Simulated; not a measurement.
## PbTiO3 with two functionals

Take PbTiO3 in the cubic perovskite structure (space group Pm-3m, No. 221; a = 3.966 Å) as the base.

(Cell as relaxed with PBE.)

Levels (PAW): PBE (420 eV, no SOC); PBEsol (420 eV, no SOC).

Each level relaxes its own structure.

| quantity | PBE | PBEsol |
|---|---|---|
| volume per atom | 12.48 Å³ | 12.04 Å³ |
| lattice parameter a | 3.966 Å | 3.919 Å |
| band gap | 1.66 eV | 1.57 eV |
| gap character | indirect, X → Γ | indirect, X → Γ |
| hole mass | 0.24 mₑ along k, 0.77 mₑ across | 0.22 mₑ along k, 0.74 mₑ across |

PBE's volume per atom lies 0.44 Å³ above PBEsol's (3.7 %); PBE's lattice parameter a lies 0.047 Å above PBEsol's (1.2 %); PBE's band gap lies 0.084 eV above PBEsol's; both gaps are indirect, though the direct gap at X is almost as small. Neither level is exact; PBEsol is the comparison here, not a measurement.

Spin-orbit coupling, missing from the scalar runs, can matter with Pb. Masses are band curvatures over ±0.01 Å⁻¹ around the edge. Along k means along the line from Γ to the band edge. No phonon test of stability was made. The final runs are not spin-polarised. Many cubic perovskites are stable only at high temperature; tilts and polar distortions were not tested. This is not the structure that PbTiO3 has at room temperature and ambient pressure.
